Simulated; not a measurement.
Take GaCuSe2 in the chalcopyrite structure (space group I-42d, No. 122; a = 5.672 Å, c = 11.263 Å) as the base.

The values are results of DFT with PBE, PAW potentials and a 420 eV plane-wave cutoff, scalar-relativistic without spin-orbit coupling, not measurements.

Before the change:

| Quantity | Result |
|---|---|
| Volume per atom | 22.64 Å³ |

Modification: cell and atoms relaxed at a pressure of 45 GPa, where the crystal collapses into a denser structure of the same space group that is no longer chalcopyrite.

### Question
Estimate the effect on the volume per atom.

### Answer
The volume per atom drops by 8.95 Å³, from 22.64 Å³ to 13.69 Å³.

A case with no gap was solved on a k-mesh chosen for an insulator, which is coarse for it. The drop is more than plain compression: the cell changes to a = 6.535 Å and c = 5.131 Å, and Cu and Ga each keep four Se neighbours and gain two close neighbours of the other metal along c. Load acts through the strain it causes; cell and atoms are relaxed under it. Stability against distortions was not tested. No other phases were tried under pressure. The final runs are not spin-polarised.
